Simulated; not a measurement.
A working input for KFe (Pm-3m, 2 atoms in the cell) (DFT, PBE, plane waves, default PAW files):

Input:
```yaml
# KFe
crystal:
  lattice:
    - [4.00703900, 0.00000000, 0.00000000]
    - [0.00000000, 4.00703900, 0.00000000]
    - [0.00000000, 0.00000000, 4.00703900]
  atoms:
    - { symbol: K, position: [0.00000000, 0.00000000, 0.00000000] }
    - { symbol: Fe, position: [0.50000000, 0.50000000, 0.50000000], spin: 4.0 }
basis:
  ecutwfc: 420.0
kpoints:
  mp_grid:
    grid: [7, 7, 7]
hamiltonian:
  xc: pbe
  pseudopotentials:
    kind: paw
magnetization:
  spin_polarized: true
scf:
  occupations:
    method: methfessel_paxton
    width: 0.272
output:
  forces: true
  eigenvalues: true
  stress: true
```

The run converged, with 63 iterations in all over 8 SCF loops: free energy E − TS (on the zero of these files) -6015.3421 eV; Fermi level (on the code's own zero) 5.45 eV; pressure 0.41 GPa; size of the cell's spin moment 3.20 μB. Each of these slips is then made, one at a time:

(1)
```diff
+  max_iter: 40
+  convergence:
+    dr2_threshold: 1.0e-22 eV
```

(2)
```diff
+  convergence:
+    dr2_threshold: 1.0e-02 eV
```

### Question
Predict the outcome of each change.

### Answer

(1) A threshold far tighter than needed, beside a limit on iterations. The run ended without a result after 40 iterations.
```
an SCF of a search over open shells was not begun, which ends the run: the SCFs ahead of that took 40 iterations of `scf.max_iter` = 40, one limit on all the SCFs of a step, which leaves none. Ahead of it the run had converged on a state at a free energy of -6015.331885 eV, which is not given out: the interim result, where the run kept one, holds i [...]
```

(2) A convergence threshold that is too loose. The run converged, with 19 iterations in all over 2 SCF loops without an error; against the sound input the free energy rises by 7.3 meV/atom, the pressure hardly changes (0.41 to 0.31 GPa) and the size of the net moment moves little (1.60 to 1.62 μB/atom). The rise is not convergence error alone: the search for lower states ended after 2 SCF loops instead of 8, in a different electronic state from the sound run's, which has lower symmetry.

The starting cell was generated: these elements placed on a structure prototype, without a prior relaxation; it need not be a known phase or ordering of this composition. Its lattice was rescaled by a random factor within 2.5 % of one. The program's own search went on from the first solution to a lower state. The program's pressure includes its estimate of the finite-basis (Pulay) stress.

Left out of this page: 4 runs of the series outside the window shown, repeating another row's setting, or not comparable.
